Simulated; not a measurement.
```xyz
24
Lattice="3.1901 0.0000 0.0000 0.0000 3.1901 0.0000 0.0000 0.0000 27.4243" Properties=species:S:1:pos:R:3 pbc="T T T"
Sc     0.0000     0.0000     0.0433
N      1.5950     1.5950    -0.0357
Sc     1.5950     1.5950     2.2761
N      0.0000     0.0000     2.2353
Sc     0.0000     0.0000     4.5107
N      1.5950     1.5950     4.4972
Sc     1.5950     1.5950     6.7467
N      0.0000     0.0000     6.7602
Sc     0.0000     0.0000     8.9813
N      1.5950     1.5950     9.0222
Sc     1.5950     1.5950    11.2141
N      0.0000     0.0000    11.2931
Zr     0.0000     0.0000    13.5230
N      1.5950     1.5950    13.5308
Zr     1.5950     1.5950    15.8742
N      0.0000     0.0000    15.8594
Zr     0.0000     0.0000    18.1740
N      1.5950     1.5950    18.1913
Zr     1.5950     1.5950    20.5078
N      0.0000     0.0000    20.4905
Zr     0.0000     0.0000    22.8076
N      1.5950     1.5950    22.8224
Zr     1.5950     1.5950    25.1588
N      0.0000     0.0000    25.1510
```

The numbers are results of PBE (plane waves to 420 eV, PAW), not measurements. Spin–orbit coupling is left out. Its k-point mesh 12×12×2, Fermi–Dirac width 0.05 eV.

This cell holds two materials in layers. Name them.

A (001) superlattice of 6 layers of ScN and 6 of ZrN (both in the rock salt type), in-plane lattice that of ScN; the cell holds Sc6N12Zr6.
